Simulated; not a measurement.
Where the default PAW files enter, the runs use the earlier of the program's two default sets.

The decay constant κ of evanescent states in the gap governs leakage through a thin film.

Here is the system:

```
CELL_PARAMETERS angstrom
      4.01340     0.00000     0.00000
     -2.00670     3.47570     0.00000
      2.00670    -1.15857     3.27692
ATOMIC_POSITIONS crystal
  Al 0.00000 0.00000 0.00000
  As 0.75000 0.25000 0.75000
```

Space group of this cell: F-43m, zinc blende. The cell is taken as given.

Transport runs along the normal of the first two printed cell vectors, the (111) plane of the conventional cell.

No gap correction and no spin-orbit coupling; mid-gap is the computed energy nearest the middle.

Question: Give the band gap and the smallest decay constant κ at mid-gap that r2SCAN run with an electronic-structure code yields.

Answer: Gap 1.81 eV on a 10×10×10 mesh; κ = 0.130 1/Å, at the zone centre.
